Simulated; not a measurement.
A 65-atom cell of K interstitial in bulk hexagonal BN (AA'), charge +1, off equilibrium (a step of a relaxation). The numbers are results of PBE-D3(BJ), PAW (plane waves to 420 eV), not measurements. 2×2×3 Γ-centred k-points, no spin polarisation. The relaxation began from the geometry relaxed at the charge before, with small random moves. Other starts of this defect can end lower.

```
65
Lattice="10.026 0.000 0.000 -5.013 8.683 0.000 0.000 0.000 6.621" Properties=species:S:1:pos:R:3 pbc="T T T"
B      0.160     1.404     2.067
B      1.107     0.817     4.545
N     -0.147     1.554     4.612
N      1.429     0.639     2.015
B     -1.103     3.546     1.699
B     -0.158     2.969     4.839
N     -1.414     3.695     4.930
N      0.159     2.809     1.790
B     -2.348     5.703     1.701
B     -1.414     5.144     4.965
N     -2.656     5.876     4.904
N     -1.097     4.987     1.640
B     -3.567     7.861     2.026
B     -2.646     7.292     4.787
N     -3.909     8.022     4.538
N     -2.336     7.162     1.795
B      2.667     1.386     1.814
B      3.604     0.800     4.926
N      2.358     1.539     4.828
N      3.917     0.642     1.695
B      1.412     3.543     1.693
B      2.350     2.974     4.926
N      1.092     3.698     4.928
N      2.665     2.815     1.699
B      0.154     5.712     1.638
B      1.092     5.144     4.971
N     -0.161     5.867     4.991
N      1.410     4.987     1.631
B     -1.098     7.879     1.701
B     -0.160     7.312     4.990
N     -1.419     8.046     4.928
N      0.155     7.153     1.646
B      5.170     1.366     1.654
B      6.105     0.801     4.928
N      4.856     1.527     4.988
N      6.409     0.647     1.706
B      3.922     3.539     1.655
B      4.852     2.971     4.987
N      3.602     3.700     4.992
N      5.172     2.813     1.635
B      2.659     5.703     1.703
B      3.594     5.138     4.924
N      2.347     5.868     4.941
N      3.914     4.982     1.688
B      1.403     7.875     1.725
B      2.325     7.309     4.827
N      1.094     8.039     4.942
N      2.670     7.149     1.806
B      7.656     1.380     1.820
B      8.568     0.804     4.582
N      7.344     1.536     4.832
N      8.916     0.651     2.075
B      6.417     3.541     1.646
B      7.362     2.977     4.917
N      6.109     3.698     4.980
N      7.687     2.803     1.697
B      5.166     5.708     1.804
B      6.101     5.139     4.898
N      4.869     5.865     4.828
N      6.419     4.986     1.689
B      3.883     7.876     2.070
B      4.861     7.279     4.568
N      3.581     8.047     4.634
N      5.152     7.143     2.001
K      0.011     0.027    -0.026
```

Task: Which atoms (counted from 1) feel the largest forces, and how much energy is released by the end of this relaxation?

Result: 
| atom | Fx | Fy | Fz | size (eV/Å) |
|---|---|---|---|---|
| N3 | -0.90 | -1.11 | -0.28 | 1.46 |
| B50 | 0.52 | 1.12 | 0.12 | 1.24 |
| B2 | 1.19 | 0.29 | -0.15 | 1.23 |
| N19 | -0.79 | -0.90 | -0.14 | 1.21 |
| N63 | 0.29 | -1.13 | -0.25 | 1.19 |
| B6 | 0.00 | 1.08 | -0.08 | 1.09 |
Relaxation lowers the energy by 0.77 eV.
